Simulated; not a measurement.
## (AlP)7/(ZnSe)7 zinc blende (110) superlattice on GaAs (the substrate's cell is 0.1 % off cubic on its mesh, so the two in-plane strains differ)

A (110) superlattice of 7 layers of AlP and 7 of ZnSe (both in the zinc blende type), in-plane lattice that of GaAs; the cell holds Al7P7Zn7Se7; the substrate's cell, relaxed on its own mesh, departs from cubic by 0.1 %. Offsets are the edge of ZnSe less that of AlP.

Methods: PBE (plane waves to 420 eV, PAW); HSE06 (plane waves to 420 eV, PAW). Geometries and values that name no level are of the first. Spin–orbit coupling is left out; PBE gaps are too small against experiment. Its k-point mesh 6×4×1, Fermi–Dirac width 0.01 eV. HSE06 ran on meshes of its own (5×4×5); its edges and gaps are taken over the mesh and over extra points off it, mostly where PBE has its edges.

```
Item                                                                                             Result
----------------------------------------------------------------------  -------------------------------
period                                                                                          27.49 Å
in-plane lattice vector                                                                         4.064 Å
strain of bulk AlP held on this lattice, in plane and along the normal  +4.35 and +4.24 %, then -2.16 %
PBE gap of the superlattice over the mesh and listed points off it                              1.44 eV
valence offset, ZnSe less AlP (PBE)                                                            -0.28 eV
conduction offset, ZnSe less AlP (PBE)                                                         -0.52 eV
alignment (PBE)                                                                     type II (staggered)
valence offset, ZnSe less AlP (HSE06 edges on the PBE line-up)                                 -0.45 eV
conduction offset, ZnSe less AlP (HSE06 edges on the PBE line-up)                              -0.26 eV
alignment (HSE06 edges on the PBE line-up)                                          type II (staggered)
```

```yaml
crystal:
  lattice:
    - [4.06417, 0.00000, 0.00000]
    - [0.00000, 5.74176, 0.00000]
    - [0.00000, 0.00000, 27.49415]
  atoms:
    - { symbol: Al, position: [0.00000, 0.00559, 0.00101] }
    - { symbol: P, position: [0.50000, 0.23764, 0.99935] }
    - { symbol: Al, position: [0.50000, 0.49409, 0.06808] }
    - { symbol: P, position: [0.00000, 0.73636, 0.06794] }
    - { symbol: Al, position: [0.00000, 0.99455, 0.13738] }
    - { symbol: P, position: [0.50000, 0.23755, 0.13748] }
    - { symbol: Al, position: [0.50000, 0.49420, 0.20672] }
    - { symbol: P, position: [0.00000, 0.73733, 0.20672] }
    - { symbol: Al, position: [0.00000, 0.99455, 0.27606] }
    - { symbol: P, position: [0.50000, 0.23755, 0.27596] }
    - { symbol: Al, position: [0.50000, 0.49409, 0.34536] }
    - { symbol: P, position: [0.00000, 0.73636, 0.34550] }
    - { symbol: Al, position: [0.00000, 0.00559, 0.41243] }
    - { symbol: P, position: [0.50000, 0.23764, 0.41409] }
    - { symbol: Zn, position: [0.50000, 0.48988, 0.48185] }
    - { symbol: Se, position: [0.00000, 0.75602, 0.48597] }
    - { symbol: Zn, position: [0.00000, 0.01274, 0.55977] }
    - { symbol: Se, position: [0.50000, 0.26194, 0.55944] }
    - { symbol: Zn, position: [0.50000, 0.51119, 0.63306] }
    - { symbol: Se, position: [0.00000, 0.76057, 0.63307] }
    - { symbol: Zn, position: [0.00000, 0.01145, 0.70672] }
    - { symbol: Se, position: [0.50000, 0.26077, 0.70672] }
    - { symbol: Zn, position: [0.50000, 0.51119, 0.78038] }
    - { symbol: Se, position: [0.00000, 0.76057, 0.78037] }
    - { symbol: Zn, position: [0.00000, 0.01274, 0.85367] }
    - { symbol: Se, position: [0.50000, 0.26194, 0.85400] }
    - { symbol: Zn, position: [0.50000, 0.48988, 0.93159] }
    - { symbol: Se, position: [0.00000, 0.75602, 0.92748] }
```
